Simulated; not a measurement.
Consider TlBr in the CsCl type structure (space group Pm-3m, No. 221; a = 3.8395 Å).

Structures relaxed with plane-wave PAW DFT at the LDA level (unnamed code 420 eV), scalar-relativistic without spin-orbit coupling.

Base:

Simulated powder pattern, Cu Kα1, λ = 1.54056 Å (kinematic, ideal powder, no thermal factors, no anomalous dispersion; the 10 strongest lines at most, above 2 %, up to 2θ = 90°):

```json
[
 {"2θ (°)": "23.15", "I/Imax (%)": "21", "hkl": "(100)"},
 {"2θ (°)": "32.96", "I/Imax (%)": "100", "hkl": "(110)"},
 {"2θ (°)": "40.67", "I/Imax (%)": "7.0", "hkl": "(111)"},
 {"2θ (°)": "47.31", "I/Imax (%)": "18", "hkl": "(200)"},
 {"2θ (°)": "53.31", "I/Imax (%)": "9.9", "hkl": "(210)"},
 {"2θ (°)": "58.87", "I/Imax (%)": "39", "hkl": "(211)"},
 {"2θ (°)": "69.14", "I/Imax (%)": "12", "hkl": "(220)"},
 {"2θ (°)": "74.01", "I/Imax (%)": "4.9", "hkl": "(300)"},
 {"2θ (°)": "78.75", "I/Imax (%)": "17", "hkl": "(310)"},
 {"2θ (°)": "88.05", "I/Imax (%)": "4.5", "hkl": "(222)"}
]
```

One thing is altered: every lattice vector is shortened by 2.00 %; the atoms relax in the strained cell.

After the change:

Simulated powder pattern, Cu Kα1, λ = 1.54056 Å (kinematic, ideal powder, no thermal factors, no anomalous dispersion; the 10 strongest lines at most, above 2 %, up to 2θ = 90°):

```
2θ (°)  d (Å)  I/Imax (%)    hkl
------  -----  ----------  -----
23.63   3.763          21  (100)
33.66   2.661         100  (110)
41.53   2.172         6.9  (111)
48.34   1.881          18  (200)
54.48   1.683         9.8  (210)
60.19   1.536          38  (211)
70.76   1.330          12  (220)
75.78   1.254         4.9  (221)
80.69   1.190          17  (310)
85.52   1.135         3.0  (311)
```

The indices refer to the base's conventional cell; one index is shown for lines that coincide.

No phonon test of stability was made.
